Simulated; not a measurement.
## A computed series for CdIn2Te4: response to strain

The reference is CdIn2Te4 (space group I-4, No. 82).

CdIn$_{2}$Te$_{4}$ has the tetragonal space group I-4 (No. 82), Pearson symbol tI14. Conventional cell: a = b = 6.2338 Å, c = 12.4200 Å, α = β = γ = 90.00°. Cd on 2a is surrounded by 4 Te at 2.820 Å (tetrahedral). In1 on 2b is surrounded by 4 Te at 2.803 Å (tetrahedral). In2 on 2c sees 4 Te at 2.817 Å (tetrahedral). Te on 8g has 2 In at 2.803–2.817 Å and 1 Cd at 2.820 Å (trigonal pyramidal). (Neighbours: up to the widest gap in distance over summed covalent radii, below 1.35, at either atom; cation-cation and far metal-metal contacts left out.)
(The calculation used a cell of 7 atoms; values per cell refer to that cell.)

Strains are applied to the cell and any free atomic positions relax.

Computed with PBEsol (plane waves to 420 eV, PAW, spin-orbit coupling left out).

Notes on the quantities. energy relative to the base: free energy F.

| isotropic strain (%) | energy relative to the base (meV/atom) |
|---|---|
| -3 | 26.9 |
| -2.25 | ? |
| -1.5 | 6.2 |
| -0.75 | 1.5 |
| 0 | 0.0 |

Q: Fit ΔE = Aε² + Bε³ (ε in %) to the rows shown and predict the withheld row.

A: Least squares on the printed values gives A = 2.53 and B = -0.15 meV/atom (largest residual 0.0 meV/atom); this predicts 14.5 meV/atom, and the run gives 14.5 meV/atom, in agreement.

With Te present, leaving out spin-orbit coupling can change the band edges. Semilocal Kohn–Sham gaps tend to fall short of experiment. No phonon test of stability was made.

The program is a first-principles code.
